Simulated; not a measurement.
Seebeck coefficient (μV/K, mean over directions) of n-type Si (Fd-3m) against carrier density, PBEsol with spin-orbit coupling, rigid bands. Computed gap 0.45 eV; densities at which minority carriers matter at this gap, or further valleys turn the trend, are left out. Conductivity mass 0.28 mₑ (harmonic mean over directions), N_c = 2.9e19 cm⁻³ at 300 K.

| electron density | 300 K |
|---|---|
| 1e17 cm⁻³ | ___ |
| 1e18 cm⁻³ | ___ |
| 3e18 cm⁻³ | -410 |
| 1e19 cm⁻³ | -309 |
| 3e19 cm⁻³ | -220 |
| 1e20 cm⁻³ | -134 |
| 3e20 cm⁻³ | -80 |
| 1e21 cm⁻³ | -47 |

### Question
Fill in the missing entries.

### Answer

- 1e17 cm⁻³, 300 K: -703
- 1e18 cm⁻³, 300 K: -504

Rigid bands with a gap fixed in temperature, one relaxation time for all states, no polarons or phonon drag, and whether or not such doping can be reached.
